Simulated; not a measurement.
Cost and result by functional for the adsorption energy of F on the 1x1 (10-10) surface of wurtzite ZnO (cut with top plane O + Zn), one in a 2x1 cell, started at the site 'bridge Zn-Zn (span 3.3 Å)', in the program (plane waves, PAW). Single points on the PBE structure, on one kind of machine; costs are rough ratios of the slab run's core time (references not counted) to the cheapest single point. r2SCAN's cost holds its higher cutoff (500 against 420 eV). Differences are taken against r2SCAN for comparison alone: no measured value is at hand, so the table doesn't rank accuracy. The points keep PBE's geometry, so the relaxation of a polaron and the settling of charge on one site are left out.

Set-up: 33 atoms, 9.4 Å thick at the start under the adsorbate (thin: gaps and levels are the slab's own); mesh 3x4x1; 0.01 eV smearing; dipole correction on; 16 atoms held, the rest relaxed; symmetry of the start imposed; spin-polarised, ending with about 0.5 μB a cell, a value that depends on the mesh; orders that need a larger cell were not tried, no spin-orbit, no U, no dispersion correction. The slab shows no gap on its mesh. At the end it is bonded to 2 Zn. In PBE it is, or lies within 0.03 eV of, the lowest of the starts that converged. These notes are the PBE run's. RPBE: The program's check for a lower electronic state was not made. r2SCAN: The program's check for a lower electronic state was not made. Adsorption energies are against ½ F2(g). A negative adsorption energy means that the adsorbate is more stable on the surface than in its reference.

```tsv
functional	relative cost	adsorption energy (eV)	less r2SCAN (eV)
RPBE	1	-1.48	0.16
r2SCAN	2	-1.64	0.00
PBE (the relaxed run's value)	–	-1.54	0.10
```

The values span 0.16 eV, while the single points' costs differ by a factor of roughly 2. Differences are of unrounded values.

The program is a first-principles code.
